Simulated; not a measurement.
# BeS: response to strain

Base system: BeS in the zinc blende structure (space group F-43m, No. 216; a = 4.8761 Å). Axes: x, y, z lie along the cube axes.

Strains are applied to the cell and any free atomic positions relax; under biaxial strain the out-of-plane vector relaxes too.

Computed with PBE (PAW, no spin-orbit coupling).

| case | out-of-plane strain | shortest interatomic distance | electron mass |
|---|---|---|---|
| base | – | 2.111 Å | 0.84 mₑ along k, 0.29 mₑ across (at X) |
| biaxial strain −3.00 %, plane normal [001], relaxed out of plane | +2.26 % | 2.086 Å | 0.79 mₑ along k, 0.29 mₑ across (at X) |
| biaxial strain −2.00 %, plane normal [001], relaxed out of plane | +1.52 % | 2.094 Å | 0.80 mₑ along k, 0.29 mₑ across (at X) |
| biaxial strain −1.50 %, plane normal [001], relaxed out of plane | +1.14 % | 2.099 Å | 0.81 mₑ along k, 0.29 mₑ across (at X) |
| biaxial strain −0.50 %, plane normal [001], relaxed out of plane | +0.38 % | 2.107 Å | 0.83 mₑ along k, 0.29 mₑ across (at X) |
| biaxial strain +0.50 %, plane normal [001], relaxed out of plane | -0.39 % | 2.116 Å | 0.90 mₑ along k, 0.29 mₑ across (at X) |
| biaxial strain +1.00 %, plane normal [001], relaxed out of plane | -0.78 % | 2.120 Å | 0.82 mₑ along k, 0.30 mₑ across (at X) |
| biaxial strain +1.50 %, plane normal [001], relaxed out of plane | -1.17 % | 2.124 Å | 0.81 mₑ along k, 0.30 mₑ across (at X) |
| biaxial strain +2.50 %, plane normal [001], relaxed out of plane | -1.97 % | 2.133 Å | 0.79 mₑ along k, 0.31 mₑ across (at X) |
| biaxial strain +3.00 %, plane normal [001], relaxed out of plane | -2.38 % | 2.138 Å | 0.78 mₑ along k, 0.31 mₑ across (at X) |

The levels and masses belong to the bands next to the band gap. Effective masses come from finite differences of ±0.01 Å⁻¹. Along k means along the line from Γ to the band edge. Whether these cells are dynamically stable was not tested.
